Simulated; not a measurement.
Results of PBEsol (plane waves, PAW) for TbAu₂ (I4/mmm, No. 139).

Numerical settings: plane-wave cutoff 500 eV, 20×20×20 k mesh, Fermi–Dirac smearing 0.1 eV, spin-polarised start, scalar-relativistic PAW data made under PBE.

Cell (relaxed at this level):

```cif
data_Au2Tb
_chemical_formula_sum 'Tb1 Au2'
_space_group_name_H-M_alt 'P 1'
_space_group_IT_number 1
_cell_length_a 5.19793
_cell_length_b 5.19793
_cell_length_c 5.19793
_cell_angle_alpha 138.414
_cell_angle_beta 138.414
_cell_angle_gamma 60.269
loop_
_space_group_symop_operation_xyz
  'x, y, z'
loop_
_atom_site_label
_atom_site_type_symbol
_atom_site_fract_x
_atom_site_fract_y
_atom_site_fract_z
_atom_site_occupancy
Tb1 Tb 0.00000 0.00000 0.00000 1
Au1 Au 0.66664 0.66664 0.00000 1
Au2 Au 0.33336 0.33336 0.00000 1
```

Q: Give the computed magnetic moment (largest site, within a sphere).

A: 
- magnetic moment (largest site, within a sphere): 5.87 μB

The run finds no gap.

Note: the magnetic order was assumed, not searched for or taken from measurement; the 4f shell is treated without U or exact exchange, so its levels and filling can be wrong.

Moments are spin moments.

Spin–orbit coupling is not included; it can shift volumes and moduli of such heavy elements.

Static lattice: no zero-point or thermal effects.
